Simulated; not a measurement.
Here is the system:

Host crystal: monolayer 1H MoS2, with a band gap (PBE, scalar-relativistic without spin-orbit coupling).

End structure of N on monolayer 1H MoS2, one in a 3x3 cell, started at the site 'top S':

```xyz
28
Lattice="9.5540 0.0000 0.0000 -4.7770 8.2740 0.0000 0.0000 0.0000 22.5000" Properties=species:S:1:pos:R:3 pbc="T T T"
Mo    -0.0151     1.8752    11.2515
Mo    -1.5855     4.6049    11.2493
Mo    -3.1847     7.3185    11.2294
Mo     3.1998     1.8752    11.2515
Mo     1.5923     4.5967    11.2500
Mo    -0.0053     7.3625    11.2551
Mo     6.3693     1.8411    11.2496
Mo     4.7701     4.6049    11.2493
Mo     3.1900     7.3625    11.2551
S      1.5923     0.8792    12.8114
S      0.0009     3.6919    12.8223
S     -1.5948     6.4362    12.8173
S      4.7817     0.9318    12.8172
S      3.1837     3.6919    12.8223
S      1.5923     6.4402    12.8139
S      7.9569     0.9318    12.8172
S      6.3693     3.6841    12.8106
S      4.7795     6.4362    12.8173
S      1.5923     0.9295     9.7205
S     -0.0007     3.6897     9.6764
S     -1.5733     6.4335     9.6755
S      4.7798     0.9262     9.6869
S      3.1853     3.6897     9.6764
S      1.5923     6.4461     9.6960
S      7.9588     0.9262     9.6869
S      6.3693     3.6833     9.6890
S      4.7580     6.4335     9.6755
N      1.5923     0.9398    14.3424
```

Model: 28-atom slab, 2x2x1 mesh, Fermi-Dirac 0.01 eV, dipole correction, single point; on the structure that PBE left under its start's symmetry; spin-polarised, ending with about 1.0 μB a cell; orders that need a larger cell were not tried, no spin-orbit, no U, no dispersion correction. The program's check for a lower electronic state was not made. At the end it is bonded to S. In PBE it is, or lies within 0.03 eV of, the lowest of the starts that converged; the order may differ at this level.

A negative adsorption energy means that the adsorbate is more stable on the surface than in its reference.

Q: What is the computed adsorption energy against ½ N2(g) at the same level (unnamed code with r2SCAN, at the PBE geometry and the start's symmetry)?

A: 3.75 eV

Q: What change of the step from the bottom to the top vacuum level, against the clean slab does r2SCAN, at the PBE geometry and the start's symmetry give?

A: 0.58 eV
